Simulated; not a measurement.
# TaN, response to strain

Start from TaN in the rock salt structure (space group Fm-3m, No. 225; relaxed with 0.1 eV smearing).

```xyz
2
Lattice="0.0000 2.2088 2.2088 2.2088 0.0000 2.2088 2.2088 2.2088 0.0000" Properties=species:S:1:pos:R:3 pbc="T T T"
N      0.0000     0.0000     0.0000
Ta     2.2088     2.2088     2.2088
```

Cartesian axes are those of the cell as printed.

Strains are applied to the cell and any free atomic positions relax; under biaxial strain the out-of-plane vector relaxes too.

Method: PBE, without spin-orbit coupling.

Notes on the quantities. energy relative to the base: free energy F; pressure: mean of the normal stresses, compression positive.

| change | energy relative to the base | pressure | volume per atom |
|---|---|---|---|
| base | 0 meV/atom | 0.0 GPa | 10.78 Å³ |
| biaxial strain +0.78 %, plane normal [001], relaxed out of plane | +3.1 meV/atom | -3.9 GPa | 10.91 Å³ |
| biaxial strain −1.10 %, plane normal [110], relaxed out of plane | +3.9 meV/atom | 3.6 GPa | 10.67 Å³ |
| isotropic strain −2.44 % | +65 meV/atom | 28.7 GPa | 10.01 Å³ |
| isotropic strain −1.45 % | +22 meV/atom | 15.9 GPa | 10.31 Å³ |
| uniaxial strain ε_xx = −4.28 % | +52 meV/atom | 17.6 GPa | 10.31 Å³ |
| tensor shear ε_xz = −1.08 % | +0.9 meV/atom | 0.1 GPa | 10.77 Å³ |
| tensor shear ε_yz = +1.87 % | … | … | 10.77 Å³ |
| tensor shear ε_yz = +0.16 % | 0.0 meV/atom | 0.0 GPa | 10.78 Å³ |
| tensor shear ε_xy = −0.18 % | 0.0 meV/atom | 0.0 GPa | 10.78 Å³ |

What belongs in the blanks?


- tensor shear ε_yz = +1.87 %, energy relative to the base: +2.8 meV/atom
- tensor shear ε_yz = +1.87 %, pressure: 0.2 GPa

No phonon test of stability was made. All final runs are without spin polarisation. This is not the structure that TaN has at room temperature and ambient pressure.
